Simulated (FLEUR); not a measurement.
Troubleshooting FLEUR: a failed run on a sheet of TaS2 (3 atoms in the cell). The aim is a self-consistent single point with DFT, PBE, all-electron FLAPW (FLEUR, film geometry), scalar-relativistic valence.

Cell that was meant: a = 3.5796 Å, b = 3.5796 Å, c = 16.9203 Å, α = 90.00°, β = 90.00°, γ = 120.00°.

Part of the input:

```xml
   <atomSpecies>
      <species name="Tantalum (Ta)" element="Ta" atomicNumber="73">
         <mtSphere radius="2.58" gridPoints="909" logIncrement="0.015"/>
         <atomicCutoffs lmax="10" lnonsphr="14"/>
         <electronConfig flipSpins="F">
            <coreConfig>(1s1/2) (2s1/2) (2p1/2) (2p3/2) (3s1/2) (3p1/2) (3p3/2) (4s1/2) (3d3/2) (3d5/2) (4p1/2) (4p3/2) (4d3/2) (4d5/2)</coreConfig>
            <valenceConfig>(5s1/2) (5p1/2) (5p3/2) (6s1/2) (4f5/2) (4f7/2) (5d3/2) (5d5/2)</valenceConfig>
[...]
      </species>
      <species name="Sulfur (S)" element="S" atomicNumber="16">
         <mtSphere radius="1.68" gridPoints="593" logIncrement="0.019"/>
         <atomicCutoffs lmax="6" lnonsphr="14"/>
         <electronConfig flipSpins="F">
            <coreConfig>(1s1/2) (2s1/2) (2p1/2) (2p3/2)</coreConfig>
            <valenceConfig>(3s1/2) (3p1/2) (3p3/2)</valenceConfig>
```

Log, with long lists cut:

```
      Welcome to FLEUR        (www.flapw.de)
      MaX-Release 8.1          (www.max-centre.eu)
************FLEUR-Warning*****************
Error message: lnonsph cannot be larger than lmax
Error from PE:0/1
Warnings not ignored. To make the warning nonfatal create a file 'JUDFT_WARN_ONLY' in the working directory or start FLEUR with the -warn_only command line option.
```

From the messages shown, name the fault and mend the input.

The fault is a non-spherical cutoff above the angular cutoff of the basis. The cutoff of the non-spherical Hamiltonian terms refers to basis functions in the spheres, so it cannot exceed their own angular cutoff. To fix it, keep it at or under the basis's cutoff. The program stopped before any SCF iteration.

The sound input it was made from differs as follows (other fixes are possible):
```diff
-         <atomicCutoffs lmax="10" lnonsphr="14"/>
+         <atomicCutoffs lmax="10" lnonsphr="8"/>
-         <atomicCutoffs lmax="6" lnonsphr="14"/>
+         <atomicCutoffs lmax="6" lnonsphr="4"/>
```

With that input, the run converged in 37 iterations: free energy E − TS -446936.5751 eV; Fermi level (on the code's own zero) -5.24 eV; largest force (vector length) 0.199 eV/Å (DFT, PBE, all-electron FLAPW (FLEUR, film geometry), scalar-relativistic valence).

On the sound input: the starting cell was generated: these elements placed on a structure prototype, without a prior relaxation; it need not be a known phase or ordering of this composition. Its lattice was rescaled in the plane by a random factor within 2.5 % of one. Spin polarisation is off; with an odd number of electrons in the cell that forces a metal, and a magnetic state may lie lower. Values depend on the basis (sphere radii, cutoffs, local orbitals), which need not be converged.
